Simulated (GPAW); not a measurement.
## A worked fit of the energy against the cutoff, with one run withheld: BN (R3m, 2 atoms in the cell)

```
CELL_PARAMETERS angstrom
      0.00000     1.79846     1.79846
      1.79846     0.00000     1.79846
      1.79846     1.79846     0.00000
ATOMIC_POSITIONS crystal
  B  0.00803 0.00803 0.00803
  N  0.25000 0.25000 0.25000
```

Method: PBE, GPAW PAW datasets PBE (gpaw-data 1.0.1) (plane waves; GPAW 25.7.0).

Base settings: mode = pw; ecut = 950 eV; xc = PBE; kpts = 4 4 4; mesh shift (steps) = 0 0 0; occupations.name = fermi-dirac; occupations.width = 0.02 eV; nbands = -4; convergence.forces = 0.001 eV/Å; convergence.bands = -2.

The last step of the ladder, which sets the zero, is ecut = 2280 eV.

The starting cell has typed, rounded lattice constants, without a prior relaxation at this level. Its lattice was rescaled by up to half a per cent. One atom was moved a little off its site on purpose. Forces in the cell shown exceed 1 eV/Å. A gap is left out here, as mesh or smearing make it unsure.

An empirical form for the window shown: the miss falls exponentially with the largest wave vector, which goes as √cutoff: ln(ΔF) = a + b·√cutoff.

```
ecut    √cutoff (√eV)  F less the last step's (meV/atom)  ln of it
------  -------------  ---------------------------------  --------
380 eV         19.494                            1326.72     7.190
430 eV         20.736                             735.31     6.600
475 eV         21.794                             428.99     6.061
520 eV         22.804                                  ?         ?
570 eV         23.875                             142.92     4.962
```

Q: Fit the line to the 4 rows given and predict the withheld one.

A: Means: x̄ = 21.475, ȳ = 6.2032. Σ(x − x̄)(y − ȳ) = -5.272 and Σ(x − x̄)² = 10.33, so b = -0.5103 and a = ȳ − b·x̄ = 17.162; ΔF halves for each 1.36 in √cutoff. The largest residual of the fitted rows is 0.024. At x = 22.804 the line gives 5.525, that is 251 meV/atom. The run gave 257.57 meV/atom, a miss of 6.57 meV/atom (3 %). The table is a window of a longer ladder. The rows were chosen because the form fits them, the withheld one included, so this shows the method and is no test of the form.

Left out of this page: 10 runs of the series outside the window shown, repeating another row's setting, or not comparable.
